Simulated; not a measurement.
Input and output of a zone-centre phonon calculation for Br (Cmce, 4 atoms in the cell).

Method of the run: PBE (plane waves, PAW).

```
CELL_PARAMETERS angstrom
      2.23328    -3.32499     0.00000
      2.23328     3.32499     0.00000
      0.00000     0.00000     8.69384
ATOMIC_POSITIONS crystal
  Br 0.86100 0.86100 0.88900
  Br 0.63900 0.63900 0.38900
  Br 0.36100 0.36100 0.61100
  Br 0.13900 0.13900 0.11100
```

Reference input (self-consistent single point, DFT, PBE, plane waves, default PAW files): basis.ecutwfc = 30.9 Ry; kpoints.mp_grid.grid = 7 7 3; hamiltonian.xc = pbe; hamiltonian.pseudopotentials = {kind: paw} (the program's default PAW files); scf.occupations.method = fermi_dirac; scf.occupations.width = 0.0015 Ry. This run's input differs from it in these lines:

Input:
```diff
@@ -18,7 +18,7 @@
 scf:
-  occupations: { method: fermi_dirac, width: 0.0015 Ry }
-output:
-  forces: true
-  eigenvalues: true
-  stress: true
+  occupations: { method: fixed }
+phonons:
+  method: dfpt
+  dielectric: true
+  rigid_motions: translations
```

Output, abridged:

```
SCF iter   1: F=—  HF=-11132.521912 eV  |F-HF|=—  |Δ(HF+E_count)|=         —  Δρ=1.28e-3  dr2=1.31e-3  ethr=1.77e-3  ⟨swp⟩=5.1  Hψ=6253  notcnv=0  defer=148
all-band conjugate gradients solve this SCF's bands
preconditioner: auto → Resta (q_TF=auto, 2.115 Å⁻¹)
SCF iter   2: F=—  HF=-11132.524248 eV  |F-HF|=—  |Δ(HF+E_count)|=   2.34e-3  Δρ=6.62e-4  dr2=3.94e-4  ethr=4.69e-6  ⟨swp⟩=3.5  Hψ=3982  notcnv=0  defer=148
   [... lines left out ...]
SCF iter   5: F=—  HF=-11132.524618 eV  |F-HF|=—  |Δ(HF+E_count)|=   2.92e-6  Δρ=1.13e-5  dr2=1.65e-7  ethr=2.08e-8  ⟨swp⟩=3.0  Hψ=2765  notcnv=0  defer=146
SCF iter   6: F=—  HF=-11132.524618 eV  |F-HF|=—  |Δ(HF+E_count)|=   2.03e-7  Δρ=2.14e-6  dr2=7.11e-9  ethr=5.90e-10  ⟨swp⟩=2.0  Hψ=2368  notcnv=0  defer=131
SCF iter   7: F=—  HF=-11132.524618 eV  |F-HF|=—  |Δ(HF+E_count)|=   3.97e-9  Δρ=4.49e-7  dr2=2.42e-10  ethr=2.54e-11  ⟨swp⟩=2.0  Hψ=2054  notcnv=0  defer=131
SCF iter   8: F=-11132.524618 eV  HF=-11132.524618 eV  |F-HF|=3.64e-12  |Δ(HF+E_count)|=  7.28e-11  Δρ=5.63e-8  dr2=3.32e-12  ethr=1.00e-12  ⟨swp⟩=10.6  Hψ=9878  notcnv=0
SCF 1 converged in 8 iterations: F = -11132.524618 eV  dr2 = 3.32e-12
DFPT response loops at Γ: preconditioner auto → Resta (q_TF=auto, 2.115 Å⁻¹)  ε∞=5.7 (no band partly filled) …
── the response to a field inside a basis, on 8×8×4 k-points: an SCF that follows is theirs, and a resumed run solves both again ──
Crystal: 4 atoms, lattice volume = 129.115 Å³
Bands: 15, of which v1, the nominal top of the filled ones, is band 14 counted from 1 (13 counted from 0)
k-points: 40 of 256
Initial density: handed on by an earlier stage of this run
Initial wavefunctions: pseudopotential atomic-orbital guess (no wavefunctions were taken with the density)
Eigensolver: Dense (40 Hₖ)
   [... lines left out ...]
WARN: field response: ε∞ stands inside a basis, on 8×8×4 points …
Free energy (F): -11132.524618 eV
Fermi energy:    2.002784 eV
   [... lines left out ...]
        -33.02      1             1.6197
         26.08      1             0.0000
         39.06      1             0.0000
   [... 6 lines left out ...]
  optical modes at Γ + LO–TO along q̂ = [0.0000, 0.0000, 1.0000]:
      ω (cm⁻¹)  modes    IR ((D/Å)²/amu)
         26.08      1             0.0000
         39.06      1             0.0000
         44.74      1             1.6197
   [... 6 lines left out ...]
```

The run's two self-consistent solutions took 11 iterations in all.

Summary of the result:
- Free energy E − TS (on the zero of these files) = -11132.5246 eV
- Top of the valence band (on the code's own zero) = 2.00 eV
- Gap on the k-point mesh = 1.83 eV
- Zone-centre frequencies (cm⁻¹; negative means imaginary) = -33, 0, 0, 0, 26, 39, 59, 60, 68, 86, 297, 308
- ε∞ at this k-point mesh, which may be far from converged in small-gap cells (xx, yy, zz) = 5.08, 2.77, 8.65
- Born charges at this mesh (e): the diagonal is zero on every Br, but the off-diagonal elements are not: ±0.72 (field along x, displacement along z) and ±1.18 (field along z, displacement along x), which is why some modes absorb in the infrared

The starting cell has typed, rounded lattice constants and atomic positions, without a prior relaxation at this level. Forces on the atoms reach 0.84 eV/Å, so the frequencies are not those of the equilibrium crystal, and the imaginary mode does not show that relaxed solid bromine is unstable. Its lattice was rescaled by up to half a per cent.

Cost on one core of a shared machine: roughly 4 min.
